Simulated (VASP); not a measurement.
Ag2O: transverse stress against strain

Ag2O (cuprite, Pn-3m, 18.560 Å³/atom and stress up to 0.11 GPa in the relaxed cell, cube axes along x, y and z) under an equal strain ε along x and y, with z held. PBE in VASP (plane waves, PAW), 600 eV, 8×8×8 Γ-centred mesh, Methfessel-Paxton smearing 0.10 eV; ions are relaxed, or left where forces stay under 0.02 eV/Å, within the symmetry of each cell. Against the start cell, which lies near the measured one, the relaxed cell differs by 5.2 % in volume; the values below rest on it. Stress is positive for a compressed cell.

Here s stands for strain and y for stress zz.

| strain (%) | stress zz (GPa) |
|---|---|
| -3.00 | ? |
| -1.50 | 2.15 |
| -1.00 | 1.35 |
| -0.50 | 0.60 |
| 0.00 | -0.11 |
| 0.50 | -0.77 |
| 1.00 | -1.40 |
| 1.50 | -1.98 |

Fit y of the 7 rows that show it with a straight line. Means: s 0, y -0.023. About the means, the sum of products is -9.6300 and the sum of squares of s is 7.0000; the slope is their ratio. Least squares gives y = -0.023 - 1.3757·s. Residuals (row less fit): 0.109, -0.003, -0.065, -0.087, -0.059, -0.001, 0.107; standard error 0.088 (degrees of freedom: 5). The slope gives the elastic constant 2C12 = 138 ± 3 GPa (± standard error of the fit, which holds the terms cut off).

Predict the withheld y at s = -3.00 from the fit, and compare with the calculation.

y = -0.023 - 1.3757 × (-3.0) = 4.104 GPa. The calculation gives 4.87 GPa, 0.766 GPa above the prediction (11.2 % of the range of y in the table). The row lies outside the fitted rows, so this is an extrapolation. From the scatter of the fitted rows alone, a prediction at this place has a standard error of 0.137 GPa, so the miss is 5.6 times that.

A polynomial of degree 2 through the 12 other runs of the series gives 4.82 there, so most of the miss is curvature that the fit leaves out. This level leaves no gap over 0.05 eV at strain -3.00, -1.50, -1.00, -0.50, 0.00, 0.50, 1.00, 1.50 %. The primitive cell can neither tilt nor turn polar against its symmetry, as such crystals can under strain. Rows are the converged runs of the series near zero and its far end, less any whose ions stayed unrelaxed beside relaxed ones; series whose fitted rows scatter by over a few per cent of the range, as at a crossing or softening among them, aren't shown in this form. Most that stay on the fit to the last digits aren't either.
